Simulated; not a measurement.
**LiFeAs, alloy series**

Start from LiFeAs (space group P4/nmm, No. 129; weakly ferromagnetic in this calculation, about 0.3 μB per Fe and sensitive to the mesh, while real LiFeAs shows no magnetic order).

```xyz
6
Lattice="3.7285 0.0000 0.0000 0.0000 3.7285 0.0000 0.0000 0.0000 6.0555" Properties=species:S:1:pos:R:3 pbc="T T T"
Li     1.8642     0.0000     5.0533
Li     0.0000     1.8642     1.0022
Fe     0.0000     0.0000     3.0277
Fe     1.8642     1.8642     3.0277
As     1.8642     0.0000     1.6677
As     0.0000     1.8642     4.3878
```

The other end (x = 1) is LiFeSe (space group P4/nmm, No. 129; non-magnetic; a hypothetical phase, not in the database extracts checked): 13.92 Å³/atom, gap zero; this end may not be an ambient phase.

Se replaces a fraction x of As; each row is one arrangement (x, atoms in the cell, starting space group or random), fully relaxed.

Calculations: DFT with PBEsol, PAW potentials and a 420 eV plane-wave cutoff, no spin-orbit coupling.

Notes on the quantities. mixing energy: to 0.01 eV only: unlike meshes or grids; against an end that may be hypothetical; deviation of the volume from the linear: Vegard-type) interpolation.

| case | mixing energy | deviation of the volume from the linear |
|---|---|---|
| x(Se) = 0.25, 12 atoms, P4mm | -0.01 eV/atom | +0.3 % |
| x(Se) = 0.5, 12 atoms, Imma | -0.02 eV/atom | +0.3 % |
| x(Se) = 0.75, 12 atoms, P4mm | -0.01 eV/atom | +0.1 % |

The magnetic state is the one reached from the starting moments; the real material's order can differ, and small cells can't hold many antiferromagnetic ones. These are small ordered cells, not random alloys; other orderings at the same x differ. Whether these cells are dynamically stable was not tested. Starting moments died away, wholly or in part, for x(Se) = 0.25, 12 atoms, P4mm, the base, As → Se and x(Se) = 0.5, 12 atoms, Imma and more; another magnetic solution may exist. Spin-polarised in the final run: base; the other runs are not. An odd electron count without spin: Li4Fe4As3Se and Li4Fe4AsSe3.
